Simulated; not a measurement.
**Response to strain in AlAs**

Take AlAs in the zinc blende structure (space group F-43m, No. 216; a = 5.728 Å) as the base. Axes: x, y, z lie along the cube axes.

Strains are applied to the cell and any free atomic positions relax; under biaxial strain the out-of-plane vector relaxes too.

Method: PBE/PAW, spin-orbit coupling left out, earlier PAW set.

Notes on the quantities. pressure: mean of the normal stresses, compression positive.

| case | volume per atom | smallest direct gap | pressure | gap character |
|---|---|---|---|---|
| base | 23.49 Å³ | 1.78 eV | 0.00 GPa | indirect, Γ → X |
| biaxial strain +3.74 %, plane normal [001], relaxed out of plane | 24.36 Å³ | 1.25 eV | -2.36 GPa | indirect, Γ → M |
| biaxial strain +3.56 %, plane normal [111], relaxed out of plane | 24.79 Å³ | – | -3.17 GPa | direct at Γ |
| isotropic strain −1.79 % | 22.25 Å³ | 2.21 eV | 4.09 GPa | indirect, Γ → X |
| tensor shear ε_xy = −1.81 % | 23.49 Å³ | 1.60 eV | 0.02 GPa | indirect, Γ → X |
| tensor shear ε_yz = −0.72 % | 23.49 Å³ | 1.72 eV | 0.01 GPa | indirect, Γ → X |

Stability against distortions was not tested. k-point labels follow each cell's own Brillouin zone.
